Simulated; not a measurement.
AgI: thickness series

Start from AgI in the wurtzite structure (space group P6_3mc, No. 186; a = 4.685 Å, c = 7.662 Å). Axes: x lies along a and z along c of the hexagonal cell.

Free-standing slabs (4 atom(s) a layer) normal to the y axis with 15 Å of vacuum; in-plane cell held at bulk.

Levels (PAW): PBE (420 eV, no spin-orbit coupling); r2SCAN (500 eV, without spin-orbit coupling).

The base cell above is that of PBE; each level relaxes its own structures.

```json
[
 {"case": "1 layer", "shift of the gap caused by the change, PBE": "+0.65 eV", "shift of the gap caused by the change, r2SCAN": "+0.62 eV"},
 {"case": "2 layers", "shift of the gap caused by the change, PBE": "+0.41 eV", "shift of the gap caused by the change, r2SCAN": "+0.37 eV"},
 {"case": "3 layers", "shift of the gap caused by the change, PBE": "+0.29 eV", "shift of the gap caused by the change, r2SCAN": "+0.25 eV"},
 {"case": "4 layers", "shift of the gap caused by the change, PBE": "+0.21 eV", "shift of the gap caused by the change, r2SCAN": "+0.18 eV"}
]
```

PBE lies above r2SCAN in every row, by 0.03 eV to 0.04 eV. They put the cases in the same order.

With I present, leaving out spin-orbit coupling can change the band edges. Stability against distortions was not tested.
